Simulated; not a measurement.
# By hand: energy change on adding 4 H to slab B from H2 (gas)

This concerns the energy change on adding 4 H to slab B from H2 (gas). Reaction: cell B + 2 H2 (gas) → cell A. The sign is products less reactants.

A: a slab of BN (zinc blende, F-43m) cut along (110), 16 atoms, rectangular cell of 2.56 × 3.62 Å (9.3 Å²), symmetry Pmn2₁, 8.5 Å thick under 16 Å of vacuum, in-plane vectors held at the crystal's; planes from bottom to top: H2 | BN × 6 | H2; added, foreign or displaced atoms, above the top plane and below the bottom plane: two times H bound to 1 B at 1.22 Å; two times H bound to 1 N at 1.03 Å; against B it holds 4 H more, on a cell with two atoms a plane. Spin state of A with PBE: run without spin.

B: a slab of BN (zinc blende, F-43m) cut along (110), 12 atoms, rectangular cell of 2.56 × 3.62 Å (9.3 Å²), symmetry Pmn2₁, 6.4 Å thick under 16 Å of vacuum, in-plane vectors held at the crystal's; planes from bottom to top: BN × 6; all atoms within 0.5 Å of the crystal's sites, so no reconstruction; spin state with PBE: run without spin.

The program with PAW potentials; structures come from PBE relaxations, nuclei static, no net charge. The program runs with its PAW set soft_1. Other levels take these structures. The lattices are those relaxed with PBE, so at other levels the solids can be strained, which adds to the spread. A D4 dispersion term was computed beside r2SCAN and is taken off here; LDA was run without one. Cell A has symmetry Pmn2₁ and got no random move, so less symmetric positions, which may lie lower, weren't tried.

Total energies of the cells in eV, at zero smearing width. They compare only within one column; the weights balance every element.

```csv
cell,atoms,weight,r2SCAN,LDA
A: BN(110) slab with 4 H,16,+1,-3327.39913,-3220.58119
B: BN(110) slab,12,−1,-3260.62339,-3154.79738
H2 (gas),2,−2,-31.88931,-30.95334
```

r2SCAN: (-3327.39913) − (-3260.62339) − 2 × (-31.88931) = -2.997 eV.

LDA: (-3220.58119) − (-3154.79738) − 2 × (-30.95334) = -3.877 eV.

What follows from the r2SCAN value: Per mole of the reaction as written, -2.997 eV × 96.485 = -289.2 kJ.
